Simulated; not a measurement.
# SrO with two functionals, electrons 5.0×10^21 cm⁻³

Start from SrO in the rock salt structure (space group Fm-3m, No. 225; a = 5.195 Å).

(Cell as relaxed with PBE.)

Levels (PAW): PBE (420 eV, no spin-orbit coupling); PBEsol (420 eV, scalar-relativistic without spin-orbit coupling).

Each level relaxes its own structure.

```json
[
 {"base": "volume per atom", "PBE": "17.52 Å³", "PBEsol": "16.80 Å³"},
 {"base": "lattice parameter a", "PBE": "5.195 Å", "PBEsol": "5.122 Å"},
 {"base": "band gap", "PBE": "3.33 eV", "PBEsol": "3.20 eV"}
]
```

The change: electrons 5.0×10^21 cm⁻³, on a uniform background at fixed cell.

```json
[
 {"quantity": "shift of the gap caused by the change", "PBE": "-0.05 eV", "PBEsol": "-0.03 eV"},
 {"quantity": "gap between the host's bands", "PBE": "3.28 eV", "PBEsol": "3.17 eV"},
 {"quantity": "Fermi level relative to the doped band's edge (positive inside the band; to 0.05 eV)", "PBE": "+0.80 eV", "PBEsol": "+0.85 eV"}
]
```

PBE's shift of the gap caused by the change lies 0.02 eV below PBEsol's; PBE's gap between the host's bands lies 0.11 eV above PBEsol's; PBE's Fermi level from band edge lies 0.05 eV below PBEsol's. Neither level is exact; PBEsol is the comparison here, not a measurement.

Carriers are added with a uniform compensating background; total energy and stress of such cells depend on the potential's zero and are not compared; many-body gap narrowing is missing at this level. No phonon test of stability was made.
